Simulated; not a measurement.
A self-consistent single point of YBrO (P4/nmm, 6 atoms in the cell) with the unnamed code.

Method: PBEsol, PAW files made with PBE (plane waves; the unnamed code).

The change in words: lattice scaled by 0.98. Reference geometry:
```
YBrO
1.0
    3.81821     0.00000     0.00000
    0.00000     3.81821     0.00000
    0.00000     0.00000     8.59219
Y Br O
2 2 2
Direct
  0.00000   0.50000   0.13019
  0.50000   0.00000   0.86981
  0.00000   0.50000   0.67878
  0.50000   0.00000   0.32122
  0.00000   0.00000   0.00000
  0.50000   0.50000   0.00000
```

Reference input (self-consistent single point, DFT, PBEsol, plane waves, PAW files made with PBE): kpoints.mp_grid.grid = 7 7 3; hamiltonian.xc = pbesol; hamiltonian.pseudopotentials = {kind: paw} (the program's default PAW files); scf.occupations.method = fermi_dirac; scf.occupations.width = 0.05 eV. This run's input differs from it in these lines:

```diff
@@ -2,5 +2,5 @@
   lattice:
-    - [3.81820900, 0.00000000, 0.00000000]
-    - [0.00000000, 3.81820900, 0.00000000]
-    - [0.00000000, 0.00000000, 8.59218500]
+    - [3.74184500, 0.00000000, 0.00000000]
+    - [0.00000000, 3.74184500, 0.00000000]
+    - [0.00000000, 0.00000000, 8.42034100]
   atoms:
```

Output, abridged:

```
SCF iter   1: F=—  HF=-14200.494025 eV  |F-HF|=—  |Δ(HF+E_count)|=         —  Δρ=5.12e-2  dr2=1.41e1  ethr=3.10e-3  ⟨swp⟩=6.0  Hψ=2487  notcnv=0
all-band conjugate gradients solve this SCF's bands
preconditioner: auto → Resta (q_TF=auto, 2.349 Å⁻¹)
SCF iter   2: F=—  HF=-14197.969181 eV  |F-HF|=—  |Δ(HF+E_count)|=    2.52e0  Δρ=2.49e-2  dr2=1.28e0  ethr=3.10e-3  ⟨swp⟩=4.2  Hψ=1490  notcnv=0  defer=29
   [... lines left out ...]
SCF iter   6: F=—  HF=-14197.596479 eV  |F-HF|=—  |Δ(HF+E_count)|=   1.55e-3  Δρ=2.28e-4  dr2=5.82e-5  ethr=4.17e-6  ⟨swp⟩=2.1  Hψ=905  notcnv=0  defer=35
SCF iter   7: F=—  HF=-14197.596577 eV  |F-HF|=—  |Δ(HF+E_count)|=   9.77e-5  Δρ=5.17e-5  dr2=4.74e-6  ethr=1.21e-7  ⟨swp⟩=2.0  Hψ=976  notcnv=0  defer=35
SCF iter   8: F=—  HF=-14197.596582 eV  |F-HF|=—  |Δ(HF+E_count)|=   4.88e-6  Δρ=1.14e-5  dr2=2.16e-7  ethr=9.87e-9  ⟨swp⟩=2.0  Hψ=825  notcnv=0  defer=35
SCF iter   9: F=-14197.596582 eV  HF=-14197.596582 eV  |F-HF|=2.15e-9  |Δ(HF+E_count)|=   1.99e-7  Δρ=1.59e-6  dr2=3.34e-9  ethr=2.08e-10  ⟨swp⟩=11.7  Hψ=3169  notcnv=0
SCF 1 converged in 9 iterations: F = -14197.596582 eV  dr2 = 3.34e-9
Free energy (F): -14197.596582 eV
Internal energy: -14197.596582 eV  (E = F + TS)
E sigma→0 (E₀):  -14197.596582 eV
Fermi energy:    8.862278 eV
--- Forces (eV/Å), atoms counted from 1 ---
  atom   1  Y      0.00000000     0.00000000     0.92985089
  atom   2  Y      0.00000000     0.00000000    -0.92985089
  atom   3  Br     0.00000000     0.00000000    -0.24922291
  atom   4  Br     0.00000000     0.00000000     0.24922291
  atom   5  O      0.00000000     0.00000000    -0.00000000
  atom   6  O      0.00000000     0.00000000    -0.00000000
--- Stress (GPa, compression-positive) ---
        5.754204       0.000000       0.000000
        0.000000       5.754204       0.000000
        0.000000       0.000000       4.606509
  P = ⅓ Tr σ = 5.3716 GPa (53.716 kbar)
  The stress holds the Pulay correction. Without it, at fixed plane waves, as pw.x and ABINIT print it: P = 5.2387 GPa
```

The run converged in 9 iterations. Against the reference run the free energy goes up by 17.1 meV/atom, the pressure goes from -0.61 to 5.37 GPa, the largest force goes from 0.028 to 0.930 eV/Å and the gap on the mesh goes from 4.444 to 4.543 eV.

The starting cell comes from a database of computed structures (which also holds hypothetical and non-ambient phases and stackings), without a prior relaxation at this level. Its lattice was rescaled by a random factor within 2.5 % of one. For this run, on top of that: lattice scaled by 0.98. With a pressure of about 5 GPa the cell is away from its equilibrium volume at this level. The unnamed code's pressure includes its estimate of the finite-basis (Pulay) stress.

Keys are those of the unnamed code.
